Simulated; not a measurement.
Al on the C site in 4H silicon carbide, relaxed from 2 sites or starts (the C(h) site; the C(k) site); at each charge the lowest end counts.

Calculation: PBE, PAW (plane waves to 420 eV). Details: 96-site cell; 2×2×2 shifted k-points; host gap 2.23 eV; charged states image-corrected; not converged in cell size; flagged in the runs: a host whose relaxation on this sampling wasn't shown to rest, a strain field that reaches the edge of the cell.

```
charge    neighbours at the lowest end (Å)  corrected energy + q E_VBM, against the first (eV)
------  ----------------------------------  --------------------------------------------------
+1      Si 2.21, Si 2.27, Si 2.27, Si 2.28                                                0.00
0       Si 2.20, Si 2.21, Si 2.24, Si 2.25                                                0.80
−1      Si 2.18, Si 2.19, Si 2.19, Si 2.19                                                2.17
```

The lowest end is on the C(h) site at +1 (a triplet, with two unpaired electrons) and 0 (one unpaired electron), and on the C(k) site at −1 (none unpaired). So (0/−1) below compares two different lattice sites; on one site alone it lies at 1.38 eV (h) or 1.35 eV (k).

Charges from +1 to −1 were run. The lines E(q) + q E_F give the stable charge, which changes above the valence-band maximum at (+1/0) at 0.80 eV; (0/−1) at 1.36 eV.
